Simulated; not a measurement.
## Pb(Se,Te) alloys, rock salt start, 32-atom cells

Cells and atoms relaxed. Order is of the mixed sites (0 random, negative unlike neighbours favoured); cells of high symmetry are ordered arrangements. Sheared cells and those that changed their type are left out. Enthalpies are against end members in the rock salt type.

Method: PBE (plane waves to 420 eV, PAW). No spin–orbit coupling; with elements this heavy it can move edges by tenths of an eV.

```
site fractions           space group  order in the first shell  volume (Å³/atom)  mixing enthalpy (meV a site of the first mixed sublattice)  PBE gap (eV)
-----------------------  -----------  ------------------------  ----------------  ----------------------------------------------------------  ------------
(1) Se 0.125, Te 0.875          Fmmm                     -0.05             34.77                                                          13          0.63
(2) Se 0.250, Te 0.750          Fmm2                     -0.06             34.12                                                          24          0.49
(3) Se 0.375, Te 0.625            C2                     -0.07             33.47                                                          32          0.36
(4) Se 0.500, Te 0.500          C2/m                     -0.08             32.81                                                          36          0.39
(5) Se 0.500, Te 0.500        I4_1/a                      0.00             32.77                                                          27          0.57
(6) Se 0.500, Te 0.500            P1                     -0.04             32.80                                                          32          0.39
(7) Se 0.625, Te 0.375            C2                     -0.07             32.13                                                          33          0.43
(8) Se 0.625, Te 0.375          Fmm2                     -0.02             32.11                                                          28          0.40
(9) Se 0.625, Te 0.375          Cmmm                     -0.24             32.18                                                          53          0.23
(10) Se 0.625, Te 0.375          P-1                     -0.02             32.11                                                          28          0.42
(11) Se 0.875, Te 0.125         Fmmm                     -0.05             30.73                                                          15          0.36
(12) Se 0.938, Te 0.062        Im-3m                     -0.07             30.40                                                           …          0.40
```

Task: Some entries are withheld; supply them.

Result: 
- (12) Se 0.938, Te 0.062, mixing enthalpy (meV a site of the first mixed sublattice): 9
